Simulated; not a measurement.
## SnS: holes 7.0×10^20 cm⁻³

Consider SnS in the rock salt structure (space group Fm-3m, No. 225; a = 5.744 Å).

The change: hole doping at 7.0×10^20 cm⁻³ (0.0332 per cell), with a uniform compensating background at fixed cell and a 300 K Fermi–Dirac width.

Method: Kohn–Sham DFT with the PBEsol functional, run with PAW and 420 eV plane waves, without spin-orbit coupling. Γ-centred 23×23×23 mesh, Fermi–Dirac width 0.0259 eV.

```json
[
 {"quantity": "Fermi level relative to the doped band's edge (positive inside the band; to 0.05 eV)", "base": "–", "changed": "+0.15 eV", "shift": "–"}
]
```

Charged cell with a jellium background: band edges are those of the host's band count, energies are not comparable with the neutral cell, and many-body gap narrowing is missing. No phonon test of stability was made.
